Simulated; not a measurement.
Consider this model of molten Li₃W₁₆O₄₈. The frame is taken from the liquid, at a set temperature of 2000 K (mean kinetic temperature of the stretch 1984 K), run with the CHGNet potential and a short-range wall. O atoms were pushed apart under 1.9 Å during the dynamics, to hinder bonds among them. The volume is set by the preparation, not predicted. It is a model cell: composition and starting density were chosen by hand, and all elements were melted together. Formal charges leave 3 electrons over. Levels lie close to the Fermi energy in this frame, and no moments were tried. The stretch lasted under a few ps.

```xyz
67
Lattice="9.6715 0.0000 0.0000 0.0000 9.6715 0.0000 0.0000 0.0000 9.6715" Properties=species:S:1:pos:R:3 pbc="T T T"
Li     0.5918     1.3429     4.8406
Li     9.2424     4.9009     7.9698
Li     8.3468     9.4014     2.3454
W      3.4257     5.9184     0.7019
W      1.5479     4.5168     3.5503
W      4.4092     3.9111     7.2702
W      6.4919     6.1748     8.8530
W      1.4303     8.4362     3.8945
W      3.4099     0.9413     1.3749
W      5.1251     8.1382     4.8432
W      7.5506     8.9572     7.3110
W      6.6179     6.9739     2.6761
W      0.6308     0.6701     8.8621
W      7.8766     2.7798     7.0885
W      5.8494     1.2507     9.5308
W      7.8480     3.5369     2.6470
W      4.6392     2.5415     4.2131
W      3.4366     0.2690     6.7836
W      2.2147     6.1514     6.5967
O      9.5686     8.9840     7.7202
O      6.4587     5.1832     7.4058
O      3.4653     7.9737     3.7210
O      8.4626     4.3211     6.3479
O      6.6308     7.4309     0.9002
O      6.1997     2.5580     3.2843
O      4.5495     9.3931     0.5645
O      4.7797     5.9052     1.8076
O      5.7040     3.0824     5.8489
O      0.1422     9.6712     3.7687
O      8.6804     2.3421     3.6856
O      7.9346     1.3597     5.9632
O      1.5644     4.6811     5.4928
O      7.7301     7.0429     8.0404
O      1.9320     0.0529     2.1466
O      1.3284     7.5029     5.5178
O      4.1921     6.1916     8.6542
O      4.4822     2.4606     0.9673
O      1.9722     1.6399     0.0816
O      1.4748     6.0162     8.2177
O      4.7318     0.5691     5.3908
O      7.0381     8.8166     5.4863
O      3.2750     2.4809     6.3801
O      0.9589     6.7533     3.3921
O      9.5863     4.6935     2.9380
O      3.8245     1.3494     3.0585
O      2.4983     7.3863     1.0305
O      7.4735     0.9669     8.2436
O      4.0234     3.9923     3.4962
O      7.0451     5.1476     2.8633
O      8.3993     3.1311     1.0220
O      2.2781     9.2373     8.0975
O      6.2299     3.0159     8.2655
O      5.8734     6.5520     4.5432
O      7.4388     5.2402     0.3386
O      5.9559     8.9437     8.0009
O      6.1766     8.9435     3.3596
O      8.2579     7.4050     2.5409
O      4.1553     5.2022     6.1538
O      9.4858     0.2859     0.6954
O      3.8210     7.7376     6.0730
O      3.1867     3.9993     8.7539
O      1.7343     2.7846     3.6429
O      2.4273     4.5968     1.6915
O      7.0410     1.1188     1.2022
O      2.0064     0.1881     5.5652
O      9.3705     2.2653     8.1102
O      4.2565     1.4413     8.1765
```

These are PBE, scalar-relativistic without spin-orbit coupling (plane waves to 420 eV, PAW) values and carry that method's errors. Sampling: the zone centre alone; Fermi-Dirac width 0.1 eV; no spin polarisation, though the count of electrons is odd. One k-point is coarse where levels lie close to the Fermi energy, as here: forces can move by some tenths of an eV/Å on a denser mesh.

What static pressure (without the ions' kinetic part) does the frame have on this sampling and cutoff?

-2.71 GPa

Give the DFT forces beside those of the CHGNet potential, and the mean absolute difference of the components.


```tsv
atom	Fx	Fy	Fz	Fx CHGNet	Fy CHGNet	Fz CHGNet
Li1	-0.26	0.86	-0.15	-0.24	1.03	0.00
Li2	0.74	0.88	0.47	0.73	0.79	0.47
Li3	0.03	0.60	0.04	0.04	0.56	-0.04
W4	-3.38	0.06	0.47	-3.81	-0.84	-0.79
W5	1.46	-0.99	-2.52	2.74	1.12	-1.73
W6	-0.14	-6.04	3.39	0.30	-6.55	4.24
W7	-2.76	-1.22	4.79	-4.66	-0.81	5.35
W8	1.87	-0.47	-1.66	3.17	0.06	-1.94
W9	-3.51	-0.98	-3.29	-3.90	-1.13	-3.55
W10	-0.80	3.39	-2.99	-0.54	4.01	-2.73
W11	1.87	0.38	-3.27	3.92	0.84	-3.62
W12	0.59	2.05	-2.25	-0.87	1.49	-2.30
W13	-0.45	0.68	1.54	-0.32	0.17	0.70
W14	-2.22	-1.94	-1.75	-2.93	-1.36	-1.08
W15	0.30	1.14	0.83	0.71	0.68	-0.69
W16	3.53	-4.79	-0.83	2.96	-4.62	-0.54
W17	3.14	0.64	2.18	2.69	0.11	3.70
W18	-0.73	2.40	0.44	-1.16	2.77	1.21
W19	0.17	1.82	-0.56	1.40	1.56	-0.91
O20	-2.01	0.71	-0.18	-1.78	0.37	-0.11
O21	-2.61	-1.14	-0.76	-2.70	-2.09	-1.93
O22	0.95	1.20	0.61	0.98	1.18	0.29
O23	0.33	-2.14	0.97	0.76	-1.48	0.31
O24	-2.37	0.23	-1.16	-2.50	1.01	-2.15
O25	-0.88	0.17	0.14	-0.29	0.10	-0.27
O26	0.11	1.66	0.65	0.06	1.02	0.60
O27	0.92	0.86	0.34	2.18	0.86	1.46
O28	-0.59	0.06	-0.52	-0.53	0.07	-0.44
O29	-0.53	-2.41	0.27	-1.66	-1.70	0.05
O30	-0.19	1.71	-0.57	0.05	1.05	0.02
O31	0.77	1.84	0.74	0.69	1.11	0.36
O32	0.49	1.85	-0.17	0.02	0.94	-0.03
O33	4.17	4.68	-2.42	4.96	4.47	-2.41
O34	2.03	-0.62	0.25	1.68	-0.75	0.30
O35	0.53	-1.82	3.60	-0.19	-1.26	3.43
O36	2.81	0.86	0.58	2.96	1.01	0.01
O37	1.25	-1.50	-1.28	0.78	-1.20	-0.73
O38	0.83	-1.13	0.08	1.15	-0.31	0.32
O39	0.01	0.18	-2.77	-0.88	-0.11	-0.83
O40	0.27	-1.22	-0.42	0.56	-1.25	-0.69
O41	0.41	-1.20	3.96	-0.04	-1.52	2.59
O42	0.42	1.19	-1.15	0.57	1.25	-1.10
O43	1.23	1.60	-0.99	0.79	0.39	-1.21
O44	-1.34	-1.24	0.18	-2.64	-1.04	-0.62
O45	0.63	-0.55	2.54	0.41	-0.94	2.77
O46	1.52	-2.34	-0.75	0.73	-1.23	-0.53
O47	-1.16	-0.56	1.44	-0.60	-0.14	1.16
O48	-0.66	0.68	1.65	-0.90	1.52	0.91
O49	-1.04	1.44	0.63	-1.29	1.27	1.19
O50	-0.54	0.46	1.79	0.02	0.33	0.52
O51	-0.03	0.82	0.63	0.12	0.48	0.87
O52	0.19	-0.94	0.96	0.02	-0.26	0.94
O53	-0.02	-0.54	0.27	0.38	-1.72	0.43
O54	-0.90	-0.04	-2.84	-0.02	-0.70	-1.88
O55	-2.30	-1.36	0.98	-4.38	-1.12	1.81
O56	-1.49	-2.96	-0.86	-1.53	-2.58	-0.99
O57	1.34	0.39	1.70	3.22	0.89	1.80
O58	-2.87	2.37	-0.92	-2.66	3.19	-1.86
O59	0.63	-0.31	-2.11	0.04	-0.51	-1.27
O60	-1.16	0.37	3.92	-1.20	0.43	3.76
O61	2.46	-0.08	-2.65	2.42	0.60	-2.28
O62	-1.07	0.75	0.40	-0.70	-0.81	0.23
O63	-0.97	1.25	0.91	-1.34	0.81	0.97
O64	-2.62	-0.65	-2.05	-1.59	-0.71	-0.68
O65	1.13	0.75	0.06	0.86	0.68	-0.51
O66	2.00	0.30	0.12	2.53	0.29	0.44
O67	0.46	-2.11	-0.69	0.25	-1.74	-0.72
```
(forces in eV/Å)
Mean absolute difference 0.506 eV/Å against an r.m.s. DFT component of 1.69 eV/Å.
